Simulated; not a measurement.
## Ga2O3, response to strain

The parent structure is Ga2O3 (space group C2/m, No. 12).

```
CELL_PARAMETERS angstrom
      6.22762    -1.54173     0.00000
      6.22762     1.54173     0.00000
     -1.39233     0.00000     5.71032
ATOMIC_POSITIONS crystal
  Ga 0.08991 0.08991 0.79470
  Ga 0.91009 0.91009 0.20530
  Ga 0.65850 0.65850 0.31416
  Ga 0.34150 0.34150 0.68584
  O  0.16349 0.16349 0.10919
  O  0.83651 0.83651 0.89081
  O  0.17371 0.17371 0.56436
  O  0.82629 0.82629 0.43564
  O  0.49603 0.49603 0.25671
  O  0.50397 0.50397 0.74329
```

Cartesian axes are those of the cell as printed.

Strains are applied to the cell and any free atomic positions relax.

Method: PBE (PAW, scalar-relativistic without spin-orbit coupling).

Notes on the quantities. energy relative to the base: free energy F.

```json
[
 {"variant": "base", "space group": "C2/m (No. 12)", "band gap": "2.01 eV", "energy relative to the base": "0 meV/atom", "smallest direct gap": "2.03 eV"},
 {"variant": "isotropic strain +4.69 %", "space group": "C2/m (No. 12)", "band gap": "1.03 eV", "energy relative to the base": "+92 meV/atom", "smallest direct gap": "–"},
 {"variant": "uniaxial strain ε_xx = +1.29 %", "space group": "C2/m (No. 12)", "band gap": "1.91 eV", "energy relative to the base": "+1.2 meV/atom", "smallest direct gap": "1.93 eV"},
 {"variant": "tensor shear ε_xy = −0.99 %", "space group": "P-1 (No. 2)", "band gap": "2.00 eV", "energy relative to the base": "+1.2 meV/atom", "smallest direct gap": "2.03 eV"},
 {"variant": "tensor shear ε_xy = −0.87 %", "space group": "P-1 (No. 2)", "band gap": "2.00 eV", "energy relative to the base": "?", "smallest direct gap": "2.03 eV"},
 {"variant": "tensor shear ε_yz = +0.80 %", "space group": "P-1 (No. 2)", "band gap": "2.01 eV", "energy relative to the base": "+0.4 meV/atom", "smallest direct gap": "2.03 eV"}
]
```

Task: Complete the table.

Result: 
- tensor shear ε_xy = −0.87 %, energy relative to the base: +0.9 meV/atom

Stability against distortions was not tested.
